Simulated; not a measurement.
## K: biaxial strain +2.50 %, plane normal [001], relaxed out of plane

Start from K in the bcc (W type) structure (space group Im-3m, No. 229; a = 5.215 Å; relaxed with 0.1 eV smearing). Axes: x, y, z lie along the cube axes.

The change: biaxial strain +2.50 %, plane normal [001], relaxed out of plane (Cartesian); in-plane vectors clamped, the third vector and the atoms free.

Calculations: PBEsol, scalar-relativistic without spin-orbit coupling. Settings: 18×18×18 k-points, 0.1 eV Fermi–Dirac smearing.

```csv
quantity,base,changed,shift
energy relative to the base (free energy F),0 meV/atom,+0.6 meV/atom,+0.6 meV/atom
"pressure (mean of the normal stresses, compression positive)",0.01 GPa,-0.04 GPa,-0.05 GPa
band gap,zero,zero,–
out-of-plane strain,–,-3.41 %,–
ratio −ε⊥/ε∥,–,1.37,–
mean in-plane stress (compression positive),–,-0.06 GPa,–
```

Whether these cells are dynamically stable was not tested.
